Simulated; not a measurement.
Base system: Mg$_{3}$Sb$_{2}$ (space group P-3m1, No. 164; a = 4.551 Å, c = 7.181 Å).

Perturbation: Ca takes the place of Mg on all its sites, then cell and atoms are relaxed.

Levels (PAW): PBEsol (420 eV, no spin-orbit coupling); r2SCAN (500 eV, no spin-orbit coupling).

The geometry is relaxed with PBEsol.

| Item | Result |
|---|---|
| PBEsol width of the top valence band | 1.37 eV |
| PBEsol band gap | 0.35 eV |
| PBEsol pressure | 0.00 GPa |

With r2SCAN at the same geometry, the width of the top valence band goes up by 0.07 eV (1.37 eV → 1.44 eV); the band gap grows by 0.28 eV, from 0.35 eV to 0.63 eV; the pressure goes from zero to 1.38 GPa.

Single points use the geometry relaxed with PBEsol. Their cutoffs differ, which shifts pressures a little. With Sb present, leaving out spin-orbit coupling can change the band edges. No phonon test of stability was made. As relaxed here, Ca3Sb2 is a hypothetical phase, not in the database extracts checked. Ca3Sb2 changed shape or symmetry markedly on relaxing and may have left the parent's structure type. The zero or small gap of Mg3Sb2 can change with the level of theory.
